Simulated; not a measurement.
# A computed series for Se: pressure series

Start from Se (space group P3_121, No. 152; made of chains).

```
Se
1.0
    4.53455     0.00000     0.00000
   -2.26727     3.92703     0.00000
    0.00000     0.00000     5.04146
Se
3
Direct
  0.21814   0.00000   0.83333
  0.00000   0.21814   0.16667
  0.78186   0.78186   0.50000
```

Cell and atoms are relaxed at each pressure.

Computed with PBE (plane waves to 420 eV, PAW, without spin-orbit coupling).

Question: Only one of these keeps a band gap. Which?
A) pressure 3 GPa
B) pressure 100 GPa
C) pressure 15 GPa

Answer: A, pressure 3 GPa. Computed: pressure 100 GPa: zero; pressure 3 GPa: 0.42 eV; pressure 15 GPa: zero

A case with no gap was solved on a k-mesh chosen for an insulator, which is coarse for it. From pressure 15 GPa on, the axis ratios lie over 15 % from the base's, so the cell there is far from its starting form. Load acts through the strain it causes; cell and atoms are relaxed under it. Whether these cells are dynamically stable was not tested. Competing high-pressure phases were not computed. Along this pressure series the structure jumps between pressure 30 GPa and pressure 50 GPa; cells beyond that are another form of it. No dispersion term is included, though the crystal is made of layers, chains or molecules, so its spacings can come out too wide. The zero or small gap of Se under pressure 15 GPa can change with the level of theory.

The program is a first-principles code.
